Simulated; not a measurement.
Start from ZnSe in the zinc blende structure (space group F-43m, No. 216).

```yaml
crystal:
  lattice:
    - [0.00000, 2.86650, 2.86650]
    - [2.86650, 0.00000, 2.86650]
    - [2.86650, 2.86650, 0.00000]
  atoms:
    - { symbol: Zn, position: [0.00000, 0.00000, 0.00000] }
    - { symbol: Se, position: [0.25000, 0.25000, 0.25000] }
```

Cartesian axes are those of the cell as printed.

Method: PBE (plane waves to 420 eV, PAW, without spin-orbit coupling).

Strains are applied to the cell and any free atomic positions relax.

One change was made to it. Results:

| quantity | base | after |
|---|---|---|
| valence-band top at Γ (three highest levels, from the VBM) | 0.00, 0.00, 0.00 eV | 0.00, 0.00, -0.02 eV |
| band gap | 1.15 eV | 1.13 eV |

**Question.** What was done to the base?
A) uniaxial strain ε_zz = −1.50 %
B) uniaxial strain ε_zz = +0.50 %
C) uniaxial strain ε_zz = +1.50 %

**Answer.** B, uniaxial strain ε_zz = +0.50 %. For comparison, the band gap in the other runs: uniaxial strain ε_zz = −1.50 % gives 1.18 eV; uniaxial strain ε_zz = +1.50 % gives 1.08 eV.

Stability against distortions was not tested.

The program is a quantum-chemistry and plane-wave code.
